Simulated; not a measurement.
The parent structure is ZnS in the wurtzite structure (space group P6_3mc, No. 186).

```yaml
crystal:
  lattice:
    - [3.84514, 0.00000, 0.00000]
    - [-1.92257, 3.32999, 0.00000]
    - [0.00000, 0.00000, 6.30573]
  atoms:
    - { symbol: Zn, position: [0.66667, 0.33333, 0.99985] }
    - { symbol: Zn, position: [0.33333, 0.66667, 0.49985] }
    - { symbol: S, position: [0.66667, 0.33333, 0.62535] }
    - { symbol: S, position: [0.33333, 0.66667, 0.12535] }
```

Cartesian axes are those of the cell as printed.

The values are results of an electronic-structure code, PBE, PAW, cutoff 420 eV, no spin-orbit coupling, earlier PAW set, not measurements.

Base values:

The electron mass comes out as 0.16, 0.18, 0.18 mₑ (at Γ).

It is then changed as follows: compressive biaxial strain of 1.34 % in the plane normal to [001], as in epitaxy on a mismatched substrate; the out-of-plane cell vector and the atoms relax.

Task: Predict the new out-of-plane strain, electron mass and in-plane stress.

Result: The out-of-plane strain is +0.77 %; the electron mass (principal values) becomes 0.15, 0.19, 0.19 mₑ (at Γ) (base: 0.16, 0.18, 0.18 mₑ (at Γ)); the mean in-plane stress (compression positive) is +2.0 GPa.

The levels and masses belong to the bands next to the band gap. Masses are band curvatures over ±0.01 Å⁻¹ around the edge. Stability against distortions was not tested.
